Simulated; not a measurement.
Most stable of the computed structures of the (111)A surface of zinc-blende GaAs (Ga plane on top) against the chemical potentials. Δμ(H) counts from half an H2 molecule at 0 K; Δμ(Ga) runs from -0.70 eV (As-rich) to 0 (Ga-rich), a span set by the bulk's formation energy. Candidates: Ga trimer, 2x2; 2x2 Ga adatom at T1; 2x2 with 2 H on 4 top atoms; 2x2 As adatom at T4; ideal Ga-terminated 1x1; 2x2 As adatom at T1; 2x2 Ga adatom at T4; H on every top atom; 2x2 cell from a buckled start; 2x2 As adatom at H3; 2x2 Ga vacancy; 2x2 Ga adatom at H3; As trimer, 2x2; 2x2 with 1 H on 4 top atoms; 2x2 with 3 H on 4 top atoms. Reservoirs: Ga: alpha gallium, As: rhombohedral As. These are constructed structures in small cells; real faces may alloy, dewet or reconstruct in larger ones, and not all known structures of the face are among them. Slabs of about 14 Å, Fermi-Dirac smearing of 0.025 eV. Bottom of the slabs: H caps. Relaxed from the named starts with such symmetry as they have, on meshes of like density; energies extrapolated to zero smearing; spin-polarised starts for some candidates, among them both T1 adatoms and 1 H on 4 top atoms; no spin-orbit coupling, no U.

Computed with PBE (plane waves to 420 eV, PAW).

```tsv
Δμ(H) (eV)	Δμ(Ga) = -0.70 eV	Δμ(Ga) = -0.53 eV	Δμ(Ga) = -0.35 eV	Δμ(Ga) = -0.18 eV	Δμ(Ga) = 0.00 eV
-2.0	As trimer, 2x2	As trimer, 2x2	2x2 Ga vacancy	2x2 Ga vacancy	2x2 Ga vacancy
-1.5	As trimer, 2x2	As trimer, 2x2	2x2 Ga vacancy	2x2 Ga vacancy	(withheld)
-1.0	As trimer, 2x2	As trimer, 2x2	2x2 Ga vacancy	2x2 Ga vacancy	(withheld)
-0.5	As trimer, 2x2	As trimer, 2x2	2x2 Ga vacancy	2x2 Ga vacancy	2x2 Ga vacancy
0.0	(withheld)	2x2 with 3 H on 4 top atoms	2x2 with 3 H on 4 top atoms	2x2 with 3 H on 4 top atoms	2x2 with 3 H on 4 top atoms
```

Problem. What belongs in the gaps?

Solution. 
- -1.5, Δμ(Ga) = 0.00 eV: 2x2 Ga vacancy
- -1.0, Δμ(Ga) = 0.00 eV: 2x2 Ga vacancy
- 0.0, Δμ(Ga) = -0.70 eV: As trimer, 2x2
